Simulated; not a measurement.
Base system: MoS2 in the 2H-MoS2 type structure (space group P6_3/mmc, No. 194; a = 3.109 Å, c = 11.709 Å; layered, stacked along the Cartesian z axis).

Modification: cell and atoms relaxed at a pressure of 3 GPa.

Levels (PAW, earlier PAW set): PBEsol-D3(BJ) (420 eV, no spin-orbit coupling); r2SCAN (500 eV, no spin-orbit coupling); HSE06 (420 eV, spin-orbit coupling left out); PBEsol+SOC (420 eV, noncollinear with spin-orbit coupling).

One geometry, relaxed with PBEsol-D3(BJ), under each level:

The valence-band top lists the three highest levels at Γ (Kramers pairs under SOC), from the VBM.

| level | band gap | lowest conduction level above the VBM at special points | valence-band top at Γ | hole mass |
|---|---|---|---|---|
| PBEsol-D3(BJ) | 0.36 eV | K 0.99 eV; H 1.04 eV; M 1.58 eV; L 1.62 eV | 0.00, -0.84, -1.80 eV | 1.3 mₑ along c, 0.42 mₑ across (at Γ) |
| r2SCAN | 0.51 eV | K 1.12 eV; H 1.13 eV; M 1.69 eV; L 1.73 eV | – | – |
| HSE06 | 0.90 eV | K 1.51 eV; H 1.52 eV; M 2.21 eV; Γ 2.67 eV | – | – |
| PBEsol+SOC | 0.35 eV | K 0.94 eV; H 1.03 eV; M 1.57 eV; L 1.61 eV | 0.00, -0.84, -1.79 eV | 1.3 mₑ along c, 0.42 mₑ across (at Γ) |

Single points use the geometry relaxed with PBEsol-D3(BJ). Their cutoffs differ, which shifts pressures a little. HSE06 gaps are upper bounds (no full band path). The spin-orbit shifts are approximate. Load acts through the strain it causes; cell and atoms are relaxed under it. Effective masses come from finite differences of ±0.01 Å⁻¹. Whether these cells are dynamically stable was not tested.
